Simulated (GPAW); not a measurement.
**Input and output of a self-consistent single point for N2 (P2_13, 8 atoms in the cell) (GPAW)**

Level of theory: PBE, GPAW PAW datasets PBE (gpaw-data 1.0.1) (plane waves; GPAW).

Input as run:

```python
from ase import Atoms
from ase.units import GPa
from gpaw import GPAW

atoms = Atoms(['N', 'N', 'N', 'N', 'N', 'N', 'N', 'N'],
              cell=[[5.815100, 0.000000, 0.000000],
                    [0.000000, 5.815100, 0.000000],
                    [0.000000, 0.000000, 5.815100]],
              positions=[[0.371585, 0.371585, 0.371585],
                         [2.535965, 5.443515, 3.279135],
                         [3.279135, 2.535965, 5.443515],
                         [5.443515, 3.279135, 2.535965],
                         [5.548420, 5.548420, 5.548420],
                         [3.174230, 0.266680, 2.640870],
                         [2.640870, 3.174230, 0.266680],
                         [0.266680, 2.640870, 3.174230]],
              pbc=True)

calc = GPAW(mode={'name': 'pw', 'ecut': 950},
            xc='PBE',
            kpts={'size': (6, 6, 6), 'gamma': True},
            occupations={'name': 'fermi-dirac', 'width': 0.02},
            nbands=-8,
            convergence={'density': 1e-05, 'energy': 1e-05, 'bands': -6},
            symmetry={'symmorphic': False, 'tolerance': 0.0005},
            maxiter=100)

atoms.calc = calc

energy = atoms.get_potential_energy()
print('Energy (eV):', round(energy, 6))
forces = atoms.get_forces()
print('Forces (eV/Ang):')
print(forces.round(5))
stress = atoms.get_stress()
print('Stress (GPa, Voigt):', (stress / GPa).round(4))
```

Output, abridged:

```
Input parameters:
  convergence: {bands: -6,
                density: 1e-05,
                energy: 1e-05}
  kpts: {gamma: True,
         size: (6, 6, 6)}
  maxiter: 100
  mode: {ecut: 950,
         name: pw}
  nbands: -8
  occupations: {name: fermi-dirac,
                width: 0.02}
  symmetry: {symmorphic: False,
             tolerance: 0.0005}
  xc: PBE

species:
  N:
    name: Nitrogen
    Z: 7.0
    valence: 5
    core: 2
    charge: 0.0
    file: N.PBE.gz

    # Using partial waves for N as LCAO basis

Reference energy: -11853.772034  # eV

Spin-paired calculation

Convergence criteria:
 Maximum [total energy] change in last 3 cyles: 1e-05 eV / valence electron
 Maximum integral of absolute [dens]ity change: 1e-05 electrons / valence electron
 Maximum integral of absolute [eigenst]ate change: 4e-08 eV^2 / valence electron
 Maximum number of scf [iter]ations: 100

Symmetries present (total): 12
Symmetries with fractional translations: 9
216 k-points: 6 x 6 x 6 Monkhorst-Pack grid + [1/12,1/12,1/12]
24 k-points in the irreducible part of the Brillouin zone
       k-points in crystal coordinates                weights
   0:     0.00000000    0.00000000    0.00000000          1/216
   1:     0.16666667    0.00000000    0.00000000          6/216
   2:     0.16666667    0.16666667    0.00000000         12/216
   [... 7 lines left out ...]
          ...
  23:     0.50000000    0.50000000    0.50000000          1/216

Wave functions: Plane wave expansion
  Cutoff energy: 950.000 eV
  Number of coefficients (min, max): 13038, 13176
  Pulay-stress correction: 0.000000 eV/Ang^3 (de/decut=0.000000)

Occupation numbers: Fermi-Dirac:
  width: 0.0200  # eV

Eigensolver

Densities:
  Coarse grid: 42*42*42 grid
  Fine grid: 84*84*84 grid
  Total Charge: 0.000000

Density mixing:
  Method: separate
  Backend: pulay
  Linear mixing parameter: 0.05
  old densities: 5
  Damping of long wavelength oscillations: 50

Hamiltonian:
  XC and Coulomb potentials evaluated on a 84*84*84 grid
  External potential:
    NoExternalPotential

XC parameters: PBE with 2 nearest neighbor stencil

Number of atoms: 8
Number of atomic orbitals: 32
Number of bands in calculation: 28
Number of valence electrons: 40
Bands to converge: 22

Density initialized from atomic densities
  28 bands from LCAO basis set

Atomic positions and initial magnetic moments

Positions:
   0 N      0.371585    0.371585    0.371585    ( 0.0000,  0.0000,  0.0000)
   1 N      2.535965    5.443515    3.279135    ( 0.0000,  0.0000,  0.0000)
   2 N      3.279135    2.535965    5.443515    ( 0.0000,  0.0000,  0.0000)
   3 N      5.443515    3.279135    2.535965    ( 0.0000,  0.0000,  0.0000)
   4 N      5.548420    5.548420    5.548420    ( 0.0000,  0.0000,  0.0000)
   5 N      3.174230    0.266680    2.640870    ( 0.0000,  0.0000,  0.0000)
   6 N      2.640870    3.174230    0.266680    ( 0.0000,  0.0000,  0.0000)
   7 N      0.266680    2.640870    3.174230    ( 0.0000,  0.0000,  0.0000)

Unit cell:
           periodic     x           y           z      points  spacing
  1. axis:    yes    5.815100    0.000000    0.000000    42     0.1385
  2. axis:    yes    0.000000    5.815100    0.000000    42     0.1385
  3. axis:    yes    0.000000    0.000000    5.815100    42     0.1385

  Lengths:   5.815100   5.815100   5.815100
  Angles:   90.000000  90.000000  90.000000

Effective grid spacing dv^(1/3) = 0.1385

     iter     time        total  log10-change:
                         energy   eigst   dens
iter:   1 --:--:--   -70.703965   +0.74
iter:   2 --:--:--   -70.508251   -0.70  -0.92
iter:   3 --:--:--   -67.773339   -0.52  -0.93
iter:   4 --:--:--   -68.265828   -0.71  -1.46
iter:   5 --:--:--   -69.003710   -1.08  -1.32
iter:   6 --:--:--   -67.690931   -0.95  -1.13
iter:   7 --:--:--   -67.700183   -2.08  -2.64
iter:   8 --:--:--   -67.696466   -3.21  -2.44
iter:   9 --:--:--   -67.696185   -3.47  -2.64
iter:  10 --:--:--   -67.696235c  -3.93  -3.08
iter:  11 --:--:--   -67.696254c  -4.64  -3.10
iter:  12 --:--:--   -67.696352c  -4.16  -3.17
iter:  13 --:--:--   -67.696201c  -5.35  -3.07
iter:  14 --:--:--   -67.696180c  -5.92  -3.47
iter:  15 --:--:--   -67.696175c  -6.16  -3.71
iter:  16 --:--:--   -67.696175c  -6.69  -3.84
iter:  17 --:--:--   -67.696174c  -7.19  -3.95
iter:  18 --:--:--   -67.696172c  -6.76  -4.05
iter:  19 --:--:--   -67.696172c  -7.97c -4.42
iter:  20 --:--:--   -67.696172c  -8.66c -4.56
iter:  21 --:--:--   -67.696172c  -8.76c -4.62
iter:  22 --:--:--   -67.696172c  -8.78c -4.69
iter:  23 --:--:--   -67.696172c  -9.19c -4.78
iter:  24 --:--:--   -67.696172c  -9.34c -4.88
iter:  25 --:--:--   -67.696172c  -9.89c -4.99
iter:  26 --:--:--   -67.696172c  -9.18c -5.04c

Converged after 26 iterations.

Dipole moment: (-0.000000, -0.000000, -0.000000) |e|*Ang

Energy contributions relative to reference atoms: (reference = -11853.772034)

Kinetic:        +70.992139
Potential:      -90.175590
External:        +0.000000
XC:             -49.398541
Entropy (-ST):   -0.000000
Local:           +0.885821
SIC:             +0.000000
--------------------------
Free energy:    -67.696172
Extrapolated:   -67.696172

Showing only first 2 kpts
 Kpt  Band  Eigenvalues  Occupancy
  0    18     -6.32785    2.00000
  0    19     -6.32785    2.00000
  0    20      1.16215    0.00000
  0    21      1.16215    0.00000

  1    18     -6.32330    2.00000
  1    19     -6.32219    2.00000
  1    20      1.19813    0.00000
  1    21      1.20531    0.00000

Fermi level: -4.06335

Gap: 7.472 eV
Transition (v -> c):
  (s=0, k=11, n=19, [0.50, 0.00, 0.00]) -> (s=0, k=0, n=20, [0.00, 0.00, 0.00])
Direct/indirect transitions are different
Direct gap: 7.490 eV
Transition at: (s=0, k=0, n=19, [0.00, 0.00, 0.00])
Energy (eV): -67.696172

Forces in eV/Ang:
  0 N    -0.31322   -0.31322   -0.31322
  1 N     0.31322    0.31322   -0.31322
  2 N    -0.31322    0.31322    0.31322
  3 N     0.31322   -0.31322    0.31322
  4 N     0.30381    0.30381    0.30381
  5 N    -0.30381   -0.30381    0.30381
  6 N     0.30381   -0.30381   -0.30381
  7 N    -0.30381    0.30381   -0.30381

Stress tensor:
     0.002667    -0.000000    -0.000000
    -0.000000     0.002667    -0.000000
    -0.000000    -0.000000     0.002667
Stress (GPa, Voigt): [ 0.4273  0.4273  0.4273 -0.     -0.     -0.    ]
```

The run converged in 26 iterations. GPAW prints stress with tension positive.

At such cutoffs GPAW's stress carries a finite-basis (Pulay) error, which enters relaxed cells too; its log prints stress with tension positive.

The starting cell comes from a database of computed structures (which also holds hypothetical and non-ambient phases and stackings), without a prior relaxation at this level.

Cost on one core of a shared machine: roughly 3 min.
